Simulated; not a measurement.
## Free linear chain of Zn atoms

Levels: PBE (plane waves to 420 eV, PAW); r2SCAN (plane waves to 500 eV, PAW). Unmarked values and the geometry are of the first. Mesh 1×1×58. No spin polarisation, so a magnetic state wasn't tested. It repeats along c; a and b span vacuum. A hypothetical model. Symmetry and one short period hold its shape; lower forms weren't sought. Pairing along the axis, which can open a gap, is among the distortions not tried. Buckling under compression is shut out by symmetry and the short period.

- period along the axis (2 atoms) = 5.125 Å
- PBE gap = none (under 0.01 eV)
- PBE band edges: at Γ the top of the filled bands and the bottom of the empty ones nearly touch but don't overlap, so no band is partly filled without smearing. Fermi–Dirac smearing of 0.02 eV puts the Fermi level about 0.04 eV below both edges; that it cuts a band there is no sign of a metallic channel
- work function (PBE, from the smeared Fermi level) = 2.51 eV
- r2SCAN gap at this geometry = 0.24 eV
- axial stiffness dF/dε = 7.9 nN

```
CELL_PARAMETERS angstrom
     11.00000     0.00000     0.00000
      0.00000    11.00000     0.00000
      0.00000     0.00000     5.12496
ATOMIC_POSITIONS crystal
  Zn 0.50000 0.50000 0.00000
  Zn 0.50000 0.50000 0.50000
```
